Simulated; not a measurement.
**PBE against r2SCAN: Ti, isotropic strain +3.83 %**

The parent structure is Ti (space group P6/mmm, No. 191; a = 4.5810 Å, c = 2.8322 Å; a cell from a computed database, its experimental status unchecked; relaxed with 0.1 eV smearing).

(Cell as relaxed with PBE.)

Levels (PAW, earlier PAW set): PBE (420 eV, no spin-orbit coupling); r2SCAN (500 eV, spin-orbit coupling left out).

Each level relaxes its own structure.

```json
[
 {"base": "volume per atom", "PBE": "17.16 Å³", "r2SCAN": "17.03 Å³"},
 {"base": "lattice parameter a", "PBE": "458.1 pm", "r2SCAN": "456.8 pm"},
 {"base": "band gap", "PBE": "zero", "r2SCAN": "zero"}
]
```

The change: an isotropic linear strain of +3.83 %; the atoms relax in the strained cell.

```csv
quantity,PBE,r2SCAN
energy relative to the base (free energy F),+71 meV/atom,+75 meV/atom
band gap,zero,zero
"pressure (mean of the normal stresses, compression positive)",-10.2 GPa,-10.8 GPa
```

PBE's energy relative to the base lies 3.7 meV/atom below r2SCAN's; PBE's pressure lies 0.6 GPa above r2SCAN's; the two agree on the band gap. Neither level is exact; r2SCAN is the comparison here, not a measurement.

Stability against distortions was not tested. All final runs are without spin polarisation. This is not the structure that Ti has at room temperature and ambient pressure.
